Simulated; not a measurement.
# Response to strain in CrCuO2

Take CrCuO2 (space group R-3m, No. 166; a = 3.013 Å, c = 17.112 Å (hexagonal axes); ferromagnetic) as the base. Axes: x lies along a and z along c of the hexagonal cell.

Strains are applied to the cell and any free atomic positions relax; under biaxial strain the out-of-plane vector relaxes too; under stress the whole cell relaxes.

All numbers come from PBE/PAW, spin-orbit coupling left out.

```json
[
 {"change": "base", "volume per atom": "11.21 Å³", "band gap": "1.08 eV", "space group": "R-3m (No. 166)", "gap character": "indirect, S₂–F (13 % along) → k = (0.077, 0.385, 0.385) in the run's primitive reciprocal basis"},
 {"change": "biaxial strain −2.73 %, plane normal [001], relaxed out of plane", "volume per atom": "10.77 Å³", "band gap": "0.98 eV", "space group": "R-3m (No. 166)", "gap character": "indirect, H₂ → L"},
 {"change": "uniaxial stress, 0.5 GPa tension along x", "volume per atom": "11.23 Å³", "band gap": "1.08 eV", "space group": "C2/m (No. 12)", "gap character": "indirect, C₂–Y₂ (25 % along) → k = (0.077, 0.385, 0.385) in the run's primitive reciprocal basis"},
 {"change": "tensor shear ε_yz = +0.42 %", "volume per atom": "11.21 Å³", "band gap": "1.08 eV", "space group": "C2/m (No. 12)", "gap character": "indirect, D → k = (0.077, 0.385, 0.385) in the run's primitive reciprocal basis"},
 {"change": "tensor shear ε_xy = −0.82 %", "volume per atom": "11.21 Å³", "band gap": "1.06 eV", "space group": "P-1 (No. 2)", "gap character": "indirect, k = (0, 0.385, -0.385) in the run's primitive reciprocal basis → k = (0.385, 0.077, 0.385) in the run's primitive reciprocal basis"}
]
```

Beyond what the load breaks, stability against distortions was not tested. No Hubbard U is applied and the magnetic state is the run's own (CrCuO2 ferromagnetic); other magnetic orders, which need larger cells, were not tried and can change the gap. A gap here joins edges of opposite spin (a spin-flip gap). k-point labels follow each cell's own Brillouin zone.
